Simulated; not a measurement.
Base system: an 18-atom supercell of BaF2 in the fluorite structure (space group Fm-3m, No. 225; a = 6.246 Å) at its relaxed geometry.

(Cell as relaxed with PBE.)

Levels (PAW): PBE (420 eV, no spin-orbit coupling); r2SCAN (500 eV, no spin-orbit coupling).

Each level relaxes its own structure.

It is then changed as follows: a neutral Ba interstitial (started 2.18 Å from the nearest host atom), atoms relaxed at fixed cell, starting from a slightly rattled geometry.

```tsv
quantity	PBE	r2SCAN
final site of the added atom	8 F at 2.56–2.67 Å	?
gap of the supercell	0.12 eV	?
shift of the gap caused by the change	-6.61 eV	?
```

Problem. Given the PBE results, estimate those of r2SCAN.

Solution. 
- final site of the added atom, r2SCAN: 8 F at 2.55–2.64 Å
- gap of the supercell, r2SCAN: 0.16 eV
- shift of the gap caused by the change, r2SCAN: -7.25 eV

They agree on the final site of the added atom (8 F neighbours at nearly the same distances); PBE's gap of the supercell lies 0.04 eV below r2SCAN's; PBE's shift of the gap caused by the change lies 0.64 eV above r2SCAN's. Neither level is exact; r2SCAN is the comparison here, not a measurement.

The gaps are read on a Γ-centred 4×4×4 k-mesh; ones as small as these with the interstitial could shrink or close on a denser mesh. In so small a cell the defect repeats every few ångströms: this is an ordered compound, not a dilute defect. Starting moments died away, wholly or in part, for Ba interstitial (started 2.18 Å from the nearest host atom) and Ba interstitial (started 2.16 Å from the nearest host atom); another magnetic solution may exist.
